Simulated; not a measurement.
Ir: response to strain

Consider Ir in the fcc (Cu type) structure (space group Fm-3m, No. 225).

```yaml
crystal:
  lattice:
    - [0.00000, 1.93542, 1.93542]
    - [1.93542, 0.00000, 1.93542]
    - [1.93542, 1.93542, 0.00000]
  atoms:
    - { symbol: Ir, position: [0.00000, 0.00000, 0.00000] }
```

Cartesian axes are those of the cell as printed.

Strains are applied to the cell and any free atomic positions relax; under biaxial strain the out-of-plane vector relaxes too.

Computed with an electronic-structure code, PBE, PAW, cutoff 420 eV, without spin-orbit coupling.

Candidates:
(a) tensor shear ε_yz = −0.94 %
(b) isotropic strain +0.55 %
(c) biaxial strain −1.43 %, plane normal [001]

For the base:

- Pressure = 0.0 GPa

Notes on the quantities. pressure: mean of the normal stresses.

Problem. Order them by pressure, highest first.

Solution. (c) biaxial strain −1.43 %, plane normal [001] (6.6 GPa), (a) tensor shear ε_yz = −0.94 % (0.2 GPa), (b) isotropic strain +0.55 % (-5.5 GPa)

Without a gap, meshes like the base's 21×21×21 leave anisotropic stresses uncertain by several tenths of a GPa, and small strain energies with them. Stability against distortions to lower symmetry was not tested. The final runs are not spin-polarised.
